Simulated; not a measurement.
**Defect calculation: Ti on the Mo site (Ti_Mo) in monolayer 1H MoS2**

All values below come from PBE, PAW (plane waves to 420 eV). Details: 48-site cell; 3×3×1 Γ-centred k-points; start: the Mo site; no Hubbard U; not converged in cell size.

Neighbours after relaxation, in Å: of the Ti atom: S 2.42, S 2.42, S 2.42, S 2.42, S 2.42, S 2.42.

Formation energies E_f are those of the neutral cell. Chemical conditions: Mo-rich (Δμ(Mo) = 0.00 eV, Δμ(Ti) = -1.64 eV, bounded by TiS (P-6m2); only phases computed here count, gases as isolated molecules at 0 K); S-rich (Δμ(Mo) = -2.70 eV, Δμ(Ti) = -3.97 eV, bounded by TiS3 (P2_1/m); only phases computed here count, gases as isolated molecules at 0 K). Reference phases: Mo: bcc Mo, Ti: hcp Ti.

```tsv
charge	moment (μB)	point group	largest move off a lattice site (Å)	E_f, Mo-rich (eV)	E_f, S-rich (eV)
0	not spin-polarised	D3h	0.05	1.62	1.25
```

Point groups are those of the whole cell at tolerances of 0.03 and 0.1 Å ("near" where only the looser one holds); none is given for unsettled states.

All states together cost very roughly 50 core-minutes.
